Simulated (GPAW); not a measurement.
Worked example: self-consistent single point of ZnCu2GeS4 (P1, 8 atoms in the cell) in GPAW.

Method: PBE, GPAW PAW datasets PBE (gpaw-data 1.0.1) (plane waves; GPAW).

The change in words: atoms moved at random. Reference geometry:
```
CELL_PARAMETERS angstrom
     -2.70115     2.70115     5.41077
      2.70115    -2.70115     5.41077
      2.70115     2.70115    -5.41077
ATOMIC_POSITIONS crystal
  Cu 0.00000 0.00000 0.00000
  Cu 0.75000 0.25000 0.50000
  Zn 0.25000 0.75000 0.50000
  Ge 0.50000 0.50000 0.00000
  S  0.62900 0.62800 0.51300
  S  0.11500 0.11600 0.48700
  S  0.37200 0.88500 0.00100
  S  0.88400 0.37100 0.99900
```

Reference input (self-consistent single point, DFT PBE, plane waves, GPAW PAW datasets PBE (gpaw-data 1.0.1)): mode = pw; ecut = 850 eV; xc = PBE; kpts = 4 4 4; mesh shift (steps) = 0 0 0; occupations.name = fermi-dirac; occupations.width = 0.1 eV; nbands = -14; symmetry.symmorphic = false; symmetry.tolerance = 0.0005; maxiter = 120. This run's input differs from it in these lines:

```diff
@@ -8,10 +8,10 @@
                     [2.701154, 2.701154, -5.410770]],
-              scaled_positions=[[0.000000, 0.000000, 0.000000],
-                                [0.750000, 0.250000, 0.500000],
-                                [0.250000, 0.750000, 0.500000],
-                                [0.500000, 0.500000, 0.000000],
-                                [0.629000, 0.628000, 0.513000],
-                                [0.115000, 0.116000, 0.487000],
-                                [0.372000, 0.885000, 0.001000],
-                                [0.884000, 0.371000, 0.999000]],
+              scaled_positions=[[-0.005974, -0.005761, -0.012692],
+                                [0.740949, 0.242737, 0.493363],
+                                [0.257641, 0.747527, 0.501544],
+                                [0.501526, 0.507990, 0.014033],
+                                [0.632895, 0.616170, 0.502845],
+                                [0.115456, 0.108322, 0.479053],
+                                [0.373874, 0.892655, 0.015810],
+                                [0.883632, 0.390360, 1.006044]],
               pbc=True)
```

Output, abridged:

```
     iter     time        total  log10-change:
                         energy   eigst   dens
iter:   1 --:--:--   -34.986040
iter:   2 --:--:--   -34.211997   -0.72  -1.20
iter:   3 --:--:--   -33.552512   -1.59  -1.23
iter:   4 --:--:--   -33.027298   -1.35  -1.28
iter:   5 --:--:--   -32.992533   -2.01  -1.50
iter:   6 --:--:--   -36.081447   -0.68  -1.67
iter:   7 --:--:--   -32.948028   -0.87  -1.34
iter:   8 --:--:--   -32.961501   -1.74  -2.20
iter:   9 --:--:--   -32.953898c  -3.04  -2.35
iter:  10 --:--:--   -32.944879c  -3.11  -2.41
iter:  11 --:--:--   -32.994506   -2.35  -2.51
iter:  12 --:--:--   -32.941432   -2.73  -2.42
   [... lines left out ...]
iter:  14 --:--:--   -32.942023c  -3.57  -2.76
iter:  15 --:--:--   -32.939718c  -3.86  -3.12
iter:  16 --:--:--   -32.939812c  -5.33  -3.40
iter:  17 --:--:--   -32.939849c  -6.11  -3.51
iter:  18 --:--:--   -32.939884c  -6.25  -3.53
iter:  19 --:--:--   -32.939872c  -6.94  -3.57
iter:  20 --:--:--   -32.939846c  -6.90  -3.64
iter:  21 --:--:--   -32.939798c  -6.27  -3.69
iter:  22 --:--:--   -32.939772c  -6.29  -3.80
iter:  23 --:--:--   -32.939775c  -6.72  -3.94
iter:  24 --:--:--   -32.939803c  -6.72  -4.13c
iter:  25 --:--:--   -32.939816c  -6.99  -4.31c
iter:  26 --:--:--   -32.939821c  -7.61c -4.44c
Converged after 26 iterations.

Dipole moment: (-2.579011, -3.117009, 7.172161) |e|*Ang

Energy contributions relative to reference atoms: (reference = -239432.347778)

Kinetic:         +7.858676
Potential:      -12.139250
External:        +0.000000
XC:             -29.257777
Entropy (-ST):   -0.022444
Local:           +0.609752
SIC:             +0.000000
--------------------------
Free energy:    -32.951043
Extrapolated:   -32.939821

Showing only first 2 kpts
 Kpt  Band  Eigenvalues  Occupancy
  0    29      4.90612    1.73162
  0    30      4.98240    1.50115
  0    31      5.04521    1.23245
  0    32      6.97556    0.00000

  1    29      4.39107    1.99820
  1    30      4.77453    1.92017
  1    31      5.84156    0.00112
  1    32      7.92443    0.00000

Fermi level: 5.09256

No gap
   [... lines left out ...]
  2 Zn    0.35132    0.22240   -0.03531
  3 Ge   -0.55488   -0.46293    0.33133
  4 S    -0.03635   -0.02998    0.28559
  5 S     0.93720    0.27087    0.58178
  6 S    -0.74667    0.22837   -0.36180
  7 S    -0.15628   -0.44796   -1.08894

Stress tensor:
     0.009549    -0.003211    -0.000508
    -0.003211     0.008466    -0.001296
    -0.000508    -0.001296     0.011728
Stress (GPa, Voigt): [ 1.5299  1.3563  1.879  -0.2076 -0.0813 -0.5145]
```

The run converged in 26 iterations. GPAW prints stress with tension positive. Against the reference run the free energy goes up by 10.0 meV/atom, the pressure goes from -1.80 to -1.59 GPa and the largest force goes from 0.827 to 1.188 eV/Å.

The starting cell was generated: these elements placed on a structure prototype, without a prior relaxation; it need not be a known phase or ordering of this composition. Its lattice was rescaled by a random factor within 2.5 % of one. For this run, on top of that: atoms moved at random. Spin polarisation is off. Forces in this geometry exceed 1 eV/Å. The run gives no clean gap (levels at the Fermi energy touch, overlap or are partly filled at this smearing), which alone does not show that the compound is a metal.

Cost on one core of a shared machine: roughly 6 min.
